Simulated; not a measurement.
Consider this model of amorphous Si39N52 on silicon (111). The frame is taken from a snapshot of dynamics held at 300 K (mean kinetic temperature of the stretch 330 K), run with the CHGNet potential and a short-range wall. N atoms were pushed apart under 1.9 Å during the dynamics, to hinder bonds among them. The film was packed at a set density and make-up, and crystal atoms are held in the hot stages. The stretch lasted under a few ps.

```
N52Si103
1.0
    7.73575     0.00000     0.00000
    0.00000    13.39871     0.00000
    0.00000     0.00000    22.82519
Si N
103 52
Direct
  0.21050   0.08425   0.01525
  0.97505   0.34906   0.01808
  0.22621   0.57873   0.02160
  0.98121   0.81684   0.02413
  0.67653   0.10868   0.02601
  0.39260   0.34662   0.00293
  0.71624   0.59034   0.01585
  0.47376   0.84282   0.01862
  0.98581   0.98506   0.04236
  0.19657   0.24532   0.04732
  0.96048   0.50313   0.04963
  0.23434   0.74570   0.04796
  0.46023   0.00935   0.05212
  0.69417   0.28744   0.01390
  0.46541   0.49942   0.05016
  0.70977   0.74684   0.05475
  0.00000   0.00000   0.15150
  0.25000   0.25000   0.15150
  0.00000   0.50000   0.15150
  0.25000   0.75000   0.15150
  0.50000   0.00000   0.15150
  0.75000   0.25000   0.15150
  0.50000   0.50000   0.15150
  0.75000   0.75000   0.15150
  0.00000   0.16666   0.18609
  0.25000   0.41667   0.18609
  0.00000   0.66667   0.18609
  0.25000   0.91666   0.18609
  0.50000   0.16666   0.18609
  0.75000   0.41667   0.18609
  0.50000   0.66667   0.18609
  0.75000   0.91666   0.18609
  0.00000   0.16666   0.28986
  0.25000   0.41667   0.28986
  0.00000   0.66667   0.28986
  0.25000   0.91666   0.28986
  0.50000   0.16666   0.28986
  0.75000   0.41667   0.28986
  0.50000   0.66667   0.28986
  0.75000   0.91666   0.28986
  0.25000   0.08334   0.32445
  0.00000   0.33333   0.32445
  0.25000   0.58333   0.32445
  0.00000   0.83333   0.32445
  0.75000   0.08334   0.32445
  0.50000   0.33333   0.32445
  0.75000   0.58333   0.32445
  0.50000   0.83333   0.32445
  0.11204   0.05725   0.41956
  0.05658   0.43066   0.46025
  0.20412   0.56736   0.42767
  0.02540   0.89538   0.41836
  0.57833   0.07012   0.41907
  0.58385   0.36879   0.43332
  0.85139   0.67640   0.45349
  0.55136   0.88584   0.42025
  0.96527   0.17953   0.47220
  0.21231   0.29024   0.48422
  0.94159   0.54732   0.51977
  0.27872   0.84264   0.46641
  0.34636   0.01201   0.49120
  0.86301   0.32621   0.41277
  0.57411   0.54590   0.45058
  0.79387   0.83792   0.47507
  0.88236   0.92254   0.58861
  0.16920   0.47560   0.81080
  0.65107   0.69269   0.57787
  0.06532   0.21851   0.89947
  0.67662   0.11854   0.61826
  0.27564   0.68921   0.50884
  0.87361   0.61424   0.80474
  0.51962   0.82203   0.92146
  0.61344   0.98752   0.82920
  0.67789   0.61189   0.91140
  0.29746   0.64357   0.89881
  0.16997   0.09525   0.76823
  0.68039   0.83709   0.65377
  0.39656   0.44450   0.70633
  0.37311   0.27944   0.82357
  0.23753   0.42007   0.92791
  0.92942   0.62195   0.67614
  0.81158   0.40952   0.86899
  0.96751   0.03175   0.85418
  0.90966   0.27025   0.55532
  0.79519   0.90962   0.93875
  0.09184   0.51753   0.60121
  0.83808   0.01416   0.71635
  0.53350   0.53526   0.80961
  0.65525   0.32271   0.76831
  0.55898   0.64219   0.70579
  0.04577   0.74819   0.88853
  0.28027   0.90609   0.81594
  0.53446   0.25911   0.51397
  0.31074   0.09021   0.88572
  0.21482   0.69878   0.76813
  0.95708   0.22189   0.68787
  0.31314   0.65090   0.64233
  0.52374   0.93380   0.57289
  0.37913   0.22155   0.68999
  0.68895   0.18119   0.89255
  0.22471   0.35173   0.60395
  0.47392   0.00561   0.70554
  0.98130   0.40419   0.70016
  0.84401   0.31385   0.73007
  0.38494   0.33902   0.66091
  0.15810   0.79791   0.81262
  0.43430   0.54873   0.66735
  0.49139   0.87915   0.84840
  0.76147   0.61929   0.53341
  0.70528   0.01042   0.57949
  0.18506   0.98604   0.86738
  0.17371   0.43393   0.73737
  0.71605   0.70163   0.66238
  0.97147   0.05434   0.77415
  0.00050   0.35023   0.91615
  0.90170   0.14707   0.87947
  0.36261   0.70856   0.71118
  0.47643   0.24458   0.76237
  0.47059   0.90317   0.65705
  0.97201   0.83266   0.94467
  0.85989   0.90737   0.66802
  0.09098   0.64883   0.63014
  0.06512   0.65000   0.46960
  0.65599   0.18761   0.96611
  0.72318   0.60882   0.40360
  0.23129   0.54766   0.93836
  0.85408   0.11606   0.66793
  0.29867   0.99492   0.75662
  0.64406   0.00307   0.75235
  0.49847   0.68688   0.90808
  0.30184   0.58292   0.81874
  0.69682   0.30057   0.84655
  0.54538   0.43557   0.76157
  0.38891   0.60386   0.46663
  0.21029   0.14287   0.94304
  0.17251   0.19047   0.71480
  0.69722   0.22710   0.57581
  0.33844   0.29339   0.54783
  0.83087   0.02008   0.99028
  0.86366   0.66741   0.87369
  0.94372   0.48698   0.81989
  0.52536   0.09737   0.86337
  0.63392   0.50274   0.87464
  0.49485   0.12311   0.66856
  0.68592   0.82477   0.57673
  0.02018   0.30428   0.63153
  0.72682   0.21236   0.07364
  0.66192   0.61954   0.76934
  0.01244   0.65497   0.74924
  0.29186   0.38758   0.85038
  0.42281   0.68003   0.57599
  0.87756   0.50367   0.66543
  0.22222   0.17691   0.83206
  0.79501   0.95784   0.86941
  0.44533   0.12297   0.36211
```

Computed with PBE, scalar-relativistic without spin-orbit coupling (plane waves to 420 eV, PAW). Sampling: a 2×1×1 Γ-centred mesh; Fermi-Dirac width 0.05 eV; no spin polarisation.

### Question
What static pressure (without the ions' kinetic part) does the frame have on this sampling and cutoff?

### Answer
0.67 GPa

### Question
Which atoms bear the largest forces, and how large is the r.m.s. force component?

### Answer
Si76 (3.49 eV/Å along [0.31, 0.89, -0.32]), Si81 (3.49 eV/Å along [-0.05, 0.59, 0.81]), Si78 (3.34 eV/Å along [-0.65, -0.66, -0.37]), Si99 (3.21 eV/Å along [-0.17, 0.40, 0.90]), N114 (2.93 eV/Å along [-0.70, -0.57, 0.44]), Si74 (2.92 eV/Å along [0.72, 0.14, 0.68]), N144 (2.84 eV/Å along [0.14, -0.73, -0.67]), Si55 (2.78 eV/Å along [-0.49, 0.84, -0.24]). The r.m.s. component is 0.91 eV/Å.
